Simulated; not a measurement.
(In,B)As: In3As4B

A 16-atom cell of (In,B)As started in the zinc blende structure, site fractions In 0.750, B 0.250, short-range order -0.11 among the nearest mixed sites (0 is random, a negative value favours unlike neighbours), space group Amm2 at the end, an ordered arrangement that its symmetry holds.

The mixing enthalpy is taken against the end members in the zinc blende type, relaxed in the same cell and mesh.

Calculation: PBE (plane waves to 420 eV, PAW). No spin–orbit coupling; PBE gaps are too small against experiment. Its k-point mesh 4×4×4, Fermi–Dirac width 0.01 eV.

volume per atom: 25.31 Å³
As–In bonds (within 1.22 times the sum of covalent radii): 2.646 Å on average, from 2.563 to 2.733 (24)
As–B bonds (within 1.22 times the sum of covalent radii): 2.279 Å on average, from 2.150 to 2.408 (8)
mixing enthalpy per site of the mixed sublattice: 473 meV
departure of the mean lattice parameter from Vegard's line: +0.5 %
PBE gap over the mesh and listed points off it: 0.12 eV

```
CELL_PARAMETERS angstrom
      0.00189     5.85349     5.90886
      5.85349     0.00189     5.90886
      5.85538     5.85538     0.00000
ATOMIC_POSITIONS crystal
  In 0.99870 0.00380 0.99875
  In 0.99870 0.00380 0.49875
  In 0.99708 0.49708 0.00292
  In 0.99708 0.49708 0.50292
  B  0.49407 0.99407 0.00593
  B  0.49407 0.99407 0.50593
  In 0.50380 0.49870 0.99875
  In 0.50380 0.49870 0.49875
  As 0.17694 0.10634 0.10836
  As 0.17694 0.10634 0.60836
  As 0.12494 0.62494 0.12506
  As 0.12494 0.62494 0.62506
  As 0.59814 0.09814 0.15186
  As 0.59814 0.09814 0.65186
  As 0.60634 0.67694 0.10836
  As 0.60634 0.67694 0.60836
```
